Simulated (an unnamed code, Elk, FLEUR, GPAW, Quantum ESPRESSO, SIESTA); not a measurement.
**Code comparison for FeCo (Pm-3m, 2 atoms in the cell)**

Self-consistent single point, at a second geometry (lattice scaled by 0.98). First geometry:

```
CELL_PARAMETERS angstrom
      2.83903     0.00000     0.00000
      0.00000     2.83903     0.00000
      0.00000     0.00000     2.83903
ATOMIC_POSITIONS crystal
  Fe 0.00000 0.00000 0.00000
  Co 0.50000 0.50000 0.50000
```
Moments meant for the start (each program seeds them in its own way; μB, in the order of the atoms Fe Co): 4.0 3.0.

Shared settings, as the unnamed code writes them: kpoints.mp_grid.grid = 15 15 15; scf.occupations.method = gaussian; scf.occupations.width = 0.2 eV. Potentials and cutoffs stand in the table.

```tsv
code	model	ΔF from the first geometry (meV/atom)	pressure (GPa)	size of the net moment (μB/atom)	cutoff
SIESTA	GGA PBE, numerical atomic orbitals DZP, PseudoDojo PBE standard norm-conserving potentials (rewritten from UPF to PSML)	7.8	8.31	2.24	grid 300 Ry
unnamed code	PBE, default PAW files	32.0	14.61	2.20	420 eV
Elk	PBE, all-electron FP-LAPW, Elk's shipped species files, APW+lo basis with extra local orbitals	–	–	2.20	rgkmax 8
GPAW	PBE, GPAW PAW datasets PBE (gpaw-data 1.0.1)	40.4	16.64	2.20	850 eV
Quantum ESPRESSO	PBE, PSlibrary ultrasoft (PBE) pseudopotentials	32.8	14.63	2.21	55 Ry
FLEUR	PBE, all-electron FLAPW (FLEUR), scalar-relativistic valence	–	–	2.19	Kmax 3.7 1/bohr
```

A dash marks a value that a program does not give, or that is left out as unsure.

On the unnamed code's run: the magnetic order is the one reached from the typed start; others were not searched systematically.

The spread over the programs that give each value: ΔF from the first geometry within 32.6 meV/atom; pressure within 8.33 GPa; size of the net moment within 0.05 μB/atom.

SIESTA uses small atom-centred bases, whose incompleteness enters pressures, forces and empty levels differently from a plane-wave cutoff. Elk and FLEUR treat all electrons, but the usual bases taken here (sphere radii, linearisation, local orbitals, empty states) were not tested for convergence, so the values are no reference for the others. The unnamed code's pressure is given at a fixed set of plane waves, as the other plane-wave codes print theirs; with its correction for the finite basis it is 14.77 GPa. In the pressure, SIESTA (by 6.32) and GPAW (by 2.01) lie more than 1 GPa from the median of the plane-wave programs.

The starting cell comes from a database of computed structures (which also holds hypothetical and non-ambient phases and stackings), without a prior relaxation at this level. For this run, on top of that: lattice scaled by 0.98.

Keys are those of the unnamed code.
